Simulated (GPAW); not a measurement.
## A short convergence ladder for CaC2 (R3m, 3 atoms in the cell)

```yaml
crystal:
  lattice:
    - [1.93468, 1.11699, 3.93410]
    - [-1.93468, 1.11699, 3.93410]
    - [0.00000, -2.23397, 3.93410]
  atoms:
    - { symbol: Ca, position: [0.00424, 0.00424, 0.00424] }
    - { symbol: C, position: [0.55291, 0.55291, 0.55291] }
    - { symbol: C, position: [0.44709, 0.44709, 0.44709] }
```

Base method: PBEsol, real-space grid, GPAW PAW datasets PBEsol (made by gpaw-setup) (GPAW).

Base settings: mode = fd; h = 0.18 Å; xc = PBEsol; kpts = 3 3 3; mesh shift (steps) = 0 0 0; occupations.name = fermi-dirac; occupations.width = 0.05 eV; nbands = -6; convergence.density = 1e-05 e/electron; convergence.energy = 1e-05 eV/electron.

Core times come from one kind of shared machine, to one figure; runs under 30 s give none.

**The real-space grid spacing h**

The second cell is the first with its lattice scaled by 0.98.

The mesh stays at the base's, so the ladder's end is converged at best in this setting alone.

Only quantities that move along the ladder and can be compared are tabulated; the gap is left out on so coarse a mesh.

```tsv
h	free energy less the last step's (meV/atom)	energy of the compressed cell less the first (meV/atom)	largest difference of a force vector from the last step's (eV/Å)	core time / last (rough)
0.18 Å	54.65	-2.39	0.090	–
0.147 Å	8.19	10.21	0.091	0.4
0.127 Å	2.67	10.89	0.035	0.7
0.116 Å	0.00	11.41	0.000	1
```

Coarsest h that holds the forces within 0.02 eV/Å: not settled: the last two steps still differ by 0.035 eV/Å, over half the tolerance, so the ladder does not show it.

Coarsest h that holds the free energy within 5 meV/atom: not settled: the last two steps still differ by 2.7 meV/atom, over half the tolerance, so the ladder does not show it.

State of the energy of the compressed cell less the first at the end of the ladder: still drifting one way, by 1.2 meV/atom over the last two steps, so the last step is no safe reference.

On the base run: the starting cell comes from a database of computed structures (which also holds hypothetical and non-ambient phases and stackings), without a prior relaxation at this level. Its lattice was rescaled by up to half a per cent. One atom was moved a little off its site on purpose.

Left out of this page: 6 runs of the series unsound by tests on forces, stress, charge or solver warnings; 7 runs of the series outside the window shown, repeating another row's setting, or not comparable.
